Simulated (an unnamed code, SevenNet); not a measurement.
α-quartz-type GeO2 (metastable phase), bulk modulus

Reference value: 42 GPa (measured, room temperature, not corrected to a static lattice, from measured elastic constants; as tabulated in Sevik and Bulutay (2007), arXiv:cond-mat/0610176).

### Question
What do SevenNet-l3i5, LDA, PBE, PBEsol, PBE-D3(BJ), PBEsol-D3(BJ), r²SCAN-D4 give, and how far is each from the reference?

### Answer

| level (code) | value (GPa) | cell (Å³/atom) | difference (%) |
|---|---|---|---|
| SevenNet-l3i5 | 37.9 | 14.41 | -9.8 |
| LDA (unnamed code) | 38.9 | 12.92 | -7.4 |
| PBE (unnamed code) | 36.8 | 14.39 | -12.4 |
| PBEsol (unnamed code) | 36.2 | 13.64 | -13.8 |
| PBE-D3(BJ) (unnamed code) | 39.1 | 13.72 | -6.9 |
| PBEsol-D3(BJ) (unnamed code) | 38.2 | 13.13 | -9.0 |
| r²SCAN-D4 (unnamed code) | 41.5 | 13.32 | -1.2 |

The reference is not for a static lattice or low temperature, so close values are not ranked against it.

The reference isn't brought to a static lattice, while the calculations are for one, so the differences are not the levels' errors alone. A static lattice is as a rule stiffer than a warm one, by over a tenth in soft solids.  Each level is taken at its own relaxed cell. Cutoffs differ between the levels. The unnamed code's density-functional and Hartree–Fock values are scalar-relativistic unless marked +SOC, with PAW data made under PBE.

Machine-learned potentials (SevenNet-l3i5) are trained on DFT data: a solid inside that data is no test of them.

Differences are worked out from the printed values.

The unnamed code is a first-principles code.
